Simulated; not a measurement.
A structure of rock-salt MoN (0 0 1) on rock-salt MgO (0 0 1) (film strained to the substrate, started from cuts of the bulks and a machine-learned relaxation) off equilibrium:

```yaml
crystal:
  lattice:
    - [3.00777, 0.00000, -0.10710]
    - [0.00000, 3.00777, 0.00094]
    - [-1.81343, 0.00625, 31.13975]
  atoms:
    - { symbol: Mg, position: [0.91491, 0.06607, 0.11023] }
    - { symbol: Mg, position: [0.35109, 0.56895, 0.04063] }
    - { symbol: Mg, position: [0.04251, 0.06295, 0.24746] }
    - { symbol: Mg, position: [0.47791, 0.56386, 0.17886] }
    - { symbol: Mg, position: [0.17755, 0.06414, 0.38489] }
    - { symbol: Mg, position: [0.60907, 0.56314, 0.31625] }
    - { symbol: Mg, position: [0.31955, 0.06787, 0.52261] }
    - { symbol: Mg, position: [0.74761, 0.56581, 0.45333] }
    - { symbol: O, position: [0.41596, 0.56623, 0.11121] }
    - { symbol: O, position: [0.85269, 0.06931, 0.04210] }
    - { symbol: O, position: [0.54282, 0.56311, 0.24778] }
    - { symbol: O, position: [0.97844, 0.06409, 0.17935] }
    - { symbol: O, position: [0.67721, 0.56411, 0.38453] }
    - { symbol: O, position: [0.10916, 0.06318, 0.31619] }
    - { symbol: O, position: [0.81873, 0.56815, 0.52126] }
    - { symbol: O, position: [0.24687, 0.06583, 0.45252] }
    - { symbol: Mo, position: [0.47865, 0.08003, 0.66308] }
    - { symbol: Mo, position: [0.90545, 0.57145, 0.60438] }
    - { symbol: Mo, position: [0.63952, 0.08995, 0.81067] }
    - { symbol: Mo, position: [0.06831, 0.57833, 0.75195] }
    - { symbol: Mo, position: [0.77577, 0.07578, 0.95845] }
    - { symbol: Mo, position: [0.22864, 0.58123, 0.89972] }
    - { symbol: N, position: [0.99110, 0.57979, 0.67572] }
    - { symbol: N, position: [0.39354, 0.07138, 0.59252] }
    - { symbol: N, position: [0.15219, 0.58882, 0.82366] }
    - { symbol: N, position: [0.55431, 0.07853, 0.73891] }
    - { symbol: N, position: [0.28599, 0.57637, 0.97044] }
    - { symbol: N, position: [0.71593, 0.08154, 0.88715] }
```

These are PBE (plane waves to 420 eV, PAW) values and carry that method's errors. No spin–orbit coupling; the runs are not spin-polarised. Its k-point mesh 10×10×1, Fermi–Dirac width 0.05 eV.

What forces act on the atoms (eV/Å, in the order given), and what is the pressure?


```csv
atom,Fx,Fy,Fz
Mg1,0.015,0.006,0.391
Mg2,0.009,0.005,0.413
Mg3,0.014,0.008,0.120
Mg4,0.017,0.009,0.255
Mg5,0.000,0.003,-0.265
Mg6,0.009,0.005,-0.074
Mg7,-0.017,0.000,-0.419
Mg8,-0.010,0.002,-0.398
O9,-0.020,0.003,-0.520
O10,-0.029,0.010,-0.744
O11,0.008,0.004,-0.100
O12,0.002,0.004,-0.213
O13,0.019,0.005,0.190
O14,0.011,0.005,0.049
O15,0.027,0.002,0.791
O16,0.024,0.003,0.498
Mo17,0.352,0.170,0.680
Mo18,-0.365,-0.192,-0.495
Mo19,0.210,0.116,0.888
Mo20,-0.245,-0.154,-0.875
Mo21,-0.253,-0.128,0.494
Mo22,0.187,0.149,-0.699
N23,-0.114,-0.062,-0.038
N24,0.107,0.048,0.237
N25,-0.088,-0.090,0.283
N26,0.116,0.086,-0.247
N27,0.075,-0.003,-0.223
N28,-0.061,-0.014,0.021
```

Pressure: -2.70 GPa.
